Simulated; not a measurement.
Base system: Yb in the fcc (Cu type) structure (space group Fm-3m, No. 225; a = 5.067 Å).

The values are results of PBEsol, no spin-orbit coupling, earlier PAW set, not measurements.

For the base:

```
Quantity              Result
-------------------  -------
Lattice parameter a  5.067 Å
Band gap                zero
```

Modification: hydrostatic tension (pressure −2 GPa).

What happens to the lattice parameter a?

The lattice parameter a grows by 0.198 Å (5.067 Å → 5.265 Å).

What happens to the band gap?

The band gap is still zero.

The state of the 4f shell was not checked for lower solutions. Load acts through the strain it causes; cell and atoms are relaxed under it. Stability against distortions was not tested. Seeded moments were not kept for the base. All final runs are without spin polarisation.
